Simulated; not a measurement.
## How a calculation on a (110) slab of ZrB2 (cut from a parent of space group no. 191; 21 atoms in the cell) responds to its settings

```
ZrB2
1.0
    3.55239     0.00000     0.00000
    0.00000     5.48631     0.00000
    0.00000     0.00000    19.50250
Zr B
7 14
Direct
  0.97768   0.41764   0.25825
  0.00808   0.87907   0.33052
  0.98453   0.40575   0.41739
  0.94742   0.88962   0.50019
  0.00588   0.40779   0.57935
  0.00078   0.89843   0.66842
  0.05043   0.39190   0.74639
  0.50956   0.73540   0.26211
  0.50648   0.04201   0.25431
  0.48448   0.23896   0.33693
  0.50150   0.55202   0.33836
  0.49418   0.74618   0.42037
  0.51141   0.04378   0.41836
  0.46577   0.23323   0.50178
  0.51000   0.57955   0.50273
  0.50586   0.74194   0.58029
  0.47118   0.05918   0.58340
  0.51771   0.20365   0.66200
  0.51763   0.54873   0.65899
  0.52199   0.73459   0.74105
  0.50743   0.08883   0.73883
```

Base run A: PBE, PAW files run with an electronic-structure code, self-consistent single point.

Its settings: kpoints.mp_grid.grid = 5 3 1; hamiltonian.xc = pbe; hamiltonian.pseudopotentials = {kind: paw} (the program's default PAW files); scf.occupations.method = methfessel_paxton; scf.occupations.width = 0.1 eV.

The starting cell comes from a database of computed structures (which also holds hypothetical and non-ambient phases and stackings), without a prior relaxation at this level. The slab is cut from that crystal, and its faces are unrelaxed. Its atoms were displaced at random. Spin polarisation is off, though cut faces can carry moments; the slab shows no gap. In the base run, forces exceed 1 eV/Å. Without a gap this mesh is coarse (it stands for a supercell whose shortest in-plane vector is 16 Å).

Runs:
- B: hamiltonian.pseudopotentials: {kind: paw} (the program's default PAW files) → {kind: paw, source: dft}
- C: hamiltonian.pseudopotentials: {kind: paw} (the program's default PAW files) → {kind: paw, level: accurate}
- D: hamiltonian.pseudopotentials: {kind: paw} (the program's default PAW files) → {kind: nc, source: dft}

```
run  largest force (eV/Å)
---  --------------------
A                   3.870
B                   3.872
C                   3.872
D                   3.874
```

Run C against A: The largest force hardly changes (3.870 to 3.872 eV/Å).

Run D against A: The largest force moves little (3.870 to 3.874 eV/Å).

Keys are those of the program.
